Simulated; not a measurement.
```
Ba2CdMoO6
1.0
    0.00000     4.14897     4.14897
    4.14897     0.00000     4.14897
    4.14897     4.14897     0.00000
Ba Cd Mo O
2 1 1 6
Cartesian
  2.07448   2.07448   2.07448
  6.22345   6.22345   6.22345
  4.14897   4.14897   4.14897
  0.00000   0.00000   0.00000
  1.91136   4.14897   4.14897
  6.38658   4.14897   4.14897
  4.14897   1.91136   4.14897
  4.14897   6.38658   4.14897
  4.14897   4.14897   1.91136
  4.14897   4.14897   6.38658
```

The cell is a database entry relaxed within its symmetry; it need not be the phase found at ambient conditions.

Task: Is this relaxed cell dynamically stable according to harmonic phonons (finite displacements on a 4×4×4 mesh, PBEsol density-functional theory (plane waves, PAW), k mesh 4×4×4)? If not, where is the strongest instability?

Result: No. The softest mode is 103i cm⁻¹ at q = (0.000, 0.000, 0.000) in fractions of the reciprocal vectors of this cell, and 46 of the 64 wave vectors of the mesh carry a mode beyond 15i cm⁻¹.

The program is a first-principles code.
